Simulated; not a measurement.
For SnSe (Cmcm, No. 63; start COD 9008296; cell measured at 825 K), PBEsol (PAW) gives:

```
Quantity                Value
---------------  ------------
bulk modulus B0      40.6 GPa
cohesive energy  3.72 eV/atom
band gap              0.02 eV
```

What does r²SCAN (PAW) give for the same quantities?


- bulk modulus: 26.7 GPa (shrinks by 34 %)
- cohesive energy: 3.32 eV/atom (drops by 0.40 eV/atom)
- band gap: 0.42 eV (rises by 0.40 eV)

Changes are worked out from the printed values.

Unless a cell is named, each level is at its own relaxed cell (PBEsol 25.51, r²SCAN 27.35 Å³/atom).

Levels without +SOC leave out spin–orbit coupling, which shifts energies and cells of such heavy elements.

Levels without +SOC have no spin–orbit coupling; where heavier elements are present it shifts gaps, mostly down, and can invert bands. Density-functional gaps are differences of (generalised) Kohn–Sham levels.

Caveats: the bulk modulus is −V dP/dV from two relaxed cells at ±2 % in volume (PBEsol, r²SCAN); the relaxation could not lower the start's symmetry, so the cell can be a saddle point above a distorted one (PBEsol, r²SCAN). The program's density-functional and Hartree–Fock values are scalar-relativistic unless marked +SOC, with PAW data made under PBE.
